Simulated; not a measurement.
Unnamed-code run on the (001) slab of VSe2 (cut from a parent of space group no. 164; 6 atoms in the cell): self-consistent single point.

Level of theory: LDA (PW92), default PAW files made with PBE (plane waves; the unnamed code).

```
CELL_PARAMETERS angstrom
      3.40918     0.00000     0.00000
     -1.70459     2.95243     0.00000
      0.00000     0.00000    23.36660
ATOMIC_POSITIONS crystal
  V  0.00000 0.00000 0.36481
  Se 0.66667 0.33333 0.29957
  Se 0.33333 0.66667 0.43005
  V  0.00000 0.00000 0.63519
  Se 0.66667 0.33333 0.56995
  Se 0.33333 0.66667 0.70043
```
Moments meant for the start (each program seeds them in its own way; μB, in the order of the atoms V Se Se V Se Se): 2.0 0.0 0.0 2.0 0.0 0.0.

Reference input (self-consistent single point, DFT, LDA (PW92), plane waves, default PAW files made with PBE): basis.ecutwfc = 420 eV; kpoints.mp_grid.grid = 6 6 1; hamiltonian.xc = lda; hamiltonian.pseudopotentials = {kind: paw} (the program's default PAW files); magnetization.spin_polarized = true; scf.occupations.method = gaussian; scf.occupations.width = 0.1 eV. This run's input differs from it in these lines:

Unnamed-code input:
```diff
@@ -14,3 +14,3 @@
 basis:
-  ecutwfc: 420.0 eV
+  ecutwfc: 840.0 eV
 kpoints:
```

Log, with long lists cut:

```
SCF iter   1: F=—  HF=-27259.803980 eV  |F-HF|=—  |Δ(HF+E_count)|=         —  Δρ=4.93e-2 (↑4.93e-2 ↓2.36e-2)  dr2=3.53e0  dr2_m=2.48e0  M=1.204 μB ∫|m|=1.420 μB  β_m=0.30  ethr=3.10e-3  ⟨swp⟩=8.3  Hψ=3228  notcnv=0
Mixer restart at iter 1: flushing history
all-band conjugate gradients solve this SCF's bands
preconditioner: auto → LDOS
spin=Collinear: LDOS preconditioning applied to the charge; magnetization (m = ρ↑ − ρ↓) channel mixes plain (no charge-response kernel on spin).
   [... lines left out ...]
iter 13 met the thresholds in force, and the SCF goes on: an eigenvalue changes by 3.59 meV, over its tolerance of 1.00 meV (output.eigenvalues, Limitations)
SCF iter  13: F=-27257.858434 eV  HF=-27257.858434 eV  |F-HF|=2.54e-9  |Δ(HF+E_count)|=  3.49e-10  Δρ=4.51e-7 (↑4.51e-7 ↓3.81e-7)  dr2=2.66e-9  dr2_m=3.07e-12  M=1.150 μB ∫|m|=1.467 μB  β_m=0.90  ethr=1.90e-12  ⟨swp⟩=1.2  Hψ=1842  notcnv=0
SCF iter  14: F=-27257.858434 eV  HF=-27257.858434 eV  |F-HF|=2.18e-11  |Δ(HF+E_count)|=  2.11e-10  Δρ=5.53e-8 (↑5.31e-8 ↓5.53e-8)  dr2=4.60e-11  dr2_m=6.78e-14  M=1.150 μB ∫|m|=1.467 μB  ethr=1.90e-12  ⟨swp⟩=1.3  Hψ=1811  notcnv=0
SCF 1 converged in 14 iterations: F = -27257.858434 eV  dr2 = 4.60e-11
an eigenvalue changed by more than its tolerance at an iteration that met the thresholds in force, so the SCF went on 1 time …
Magnetization: 1.1499 μB (45.5749 up, 44.4251 down)
Absolute magnetization: 1.4611 μB (∫|ρ↑−ρ↓|, with the PAW one-centre terms)
Spin contamination: 0.0251 ħ² per cell (⟨S²⟩ above its minimum at these occupations)
Per-site moments (μB) at R_I (Å): [(0.5493746520930851, 1.0269218790811814), (-0.026037575038679758, 1.0269218790811814), (-0.027188837128466373, 1.0269454862582073), (0.5493746520930849, 1.026921879081181), (-0.027188837128466422, [...]
Free energy (F): -27257.858434 eV
Internal energy: -27257.840830 eV  (E = F + TS)
E sigma→0 (E₀):  -27257.849632 eV
   [... lines left out ...]
Fermi energy:    2.700735 eV
   [... lines left out ...]
  atom   6  Se    -0.00000000     0.00000000    -0.25518821
--- Stress (GPa, compression-positive) ---
       -4.441365       0.000000      -0.000000
        0.000000      -4.441365       0.000000
       -0.000000       0.000000      -1.547910
  P = ⅓ Tr σ = -3.4769 GPa (-34.769 kbar)
  The stress holds the Pulay correction. Without it, at fixed plane waves, as pw.x and ABINIT print it: P = -3.4776 GPa
```

The run converged in 14 iterations. 

The starting cell comes from a database of computed structures (which also holds hypothetical and non-ambient phases and stackings), without a prior relaxation at this level. The slab is cut from that crystal, and its faces are unrelaxed. Its lattice was rescaled by up to half a per cent. The magnetic order is the one reached from the typed start; others were not searched systematically.

These are the values that this program gave, and no reference: magnetic slabs can end in a higher state.

Cost on one core of a shared machine: roughly 50 s.
